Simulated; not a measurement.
Base system: Ca in the fcc (Cu type) structure (space group Fm-3m, No. 225; relaxed with 0.1 eV smearing).

```
CELL_PARAMETERS angstrom
      0.00000     2.72790     2.72790
      2.72790     0.00000     2.72790
      2.72790     2.72790     0.00000
ATOMIC_POSITIONS crystal
  Ca 0.00000 0.00000 0.00000
```

Cartesian axes are those of the cell as printed.

The values are results of PBEsol/PAW, scalar-relativistic without spin-orbit coupling, not measurements.

Perturbation: every lattice vector is shortened by 1.00 %, atoms relaxed at fixed cell.

Q: Predict the stress tensor and what it implies for the stiffness.

A: Stress of the strained cell less that of the base (GPa, compression positive):
```
    0.6     0.0     0.0
    0.0     0.6     0.0
    0.0     0.0     0.6
```

Then B = −ΔP/(ΔV/V₀) with ΔV/V₀ = -0.0297 gives secant stiffness values (nonlinear terms included at this strain): B ≈ 19 GPa.

No phonon test of stability was made.
